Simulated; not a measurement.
Base system: Nb in the bcc (W type) structure (space group Im-3m, No. 229; a = 3.273 Å; relaxed with 0.1 eV smearing). Axes: x, y, z lie along the cube axes.

Computed with PBEsol, no spin-orbit coupling, earlier PAW set.

Strains are applied to the cell and any free atomic positions relax; under biaxial strain the out-of-plane vector relaxes too.

One change was made to it. Results:

```json
[
 {"quantity": "pressure", "base": "0.0 GPa", "after": "25.0 GPa"},
 {"quantity": "energy relative to the base (free energy F)", "base": "0 meV/atom", "after": "+134 meV/atom"}
]
```

Problem. Which change produced these results?
(A) isotropic strain −3.69 %
(B) biaxial strain −2.34 %, plane normal [111], relaxed out of plane
(C) tensor shear ε_yz = +0.93 %
(D) isotropic strain −1.37 %

Solution. A, isotropic strain −3.69 %. For comparison, the energy relative to the base in the other runs: isotropic strain −1.37 % gives +17 meV/atom; biaxial strain −2.34 %, plane normal [111], relaxed out of plane gives +6.1 meV/atom; tensor shear ε_yz = +0.93 % gives +0.3 meV/atom.

Stability against distortions was not tested. The base started in P-1 and relaxed to Im-3m at this level. All final runs are without spin polarisation.
